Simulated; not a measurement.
```yaml
crystal:
  lattice:
    - [-0.01672, 2.92304, 2.95675]
    - [2.92304, -0.01672, 2.95675]
    - [2.90632, 2.90632, 0.00000]
  atoms:
    - { symbol: In, position: [0.99902, 0.99902, 0.00098] }
    - { symbol: P, position: [0.25098, 0.25098, 0.24902] }
```

Level of theory: PBE with spin-orbit coupling, rigid bands (plane waves, PAW). Condition of this run: uniaxial stress along [110] of 1 GPa (compression positive) (the target of the relaxation). Geometry: cell and atoms relaxed with PBEsol, then loaded as said.

**Question.** Predict the hole conductivity mass (n e² τ/σ) at 300 K, by direction if it differs.

**Answer.** 0.36 (x), 0.36 (y), 0.56 (z) mₑ at low doping, from the diagonal components of σ. The equal x and y values do not mean isotropy in the plane: σ has a large xy component, so x and y are not principal axes. Holes are much lighter along the stress axis [110] and much heavier perpendicular to it in the xy plane.

**Question.** Predict the electron conductivity mass (n e² τ/σ) at 300 K, by direction if it differs.

**Answer.** 0.065 (x), 0.065 (y), 0.068 (z) mₑ.

**Question.** And the band gap?

**Answer.** 0.62 eV at this level; semilocal functionals usually fall short of the measured gap.

Rigid bands, one relaxation time for all states, no polarons. Geometry: cell and atoms relaxed with PBEsol.
